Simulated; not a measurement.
N on monolayer 1H MoS2, one in a 3x3 cell: adsorption energies (eV for each) against ½ N2(g) (plane waves, PAW). Structures relaxed with PBE; the other functionals are single points on them, with slab and gas at the same level. No dispersion, zero-point or thermal terms. Rows are starts at which the adsorbate stayed; left out, since it moved away, changed or didn't bind there, or the run didn't converge: hollow S-S-S; over Mo at depth 1.6 Å.

Slab: 28 atoms; k 2x2x1, smearing 0.01 eV, dipole-corrected; 1 atoms held, the rest relaxed; each run with such symmetry as its start has; spin-polarised, no spin-orbit, no U, no dispersion correction.

| site | PBE | RPBE | r2SCAN |
|---|---|---|---|
| top S | 3.77 | 3.88 | 3.75 |
| bridge S-S (span 3.2 Å) | 4.75 | 4.93 | 4.94 |

RPBE moves the energies by 0.15 eV on average against PBE and puts 'top S' lowest, as PBE does. r2SCAN leaves 'top S' almost where PBE has it, raises the bridge site from 4.75 to 4.94 eV and puts 'top S' lowest, as PBE does.

The program is a first-principles code.
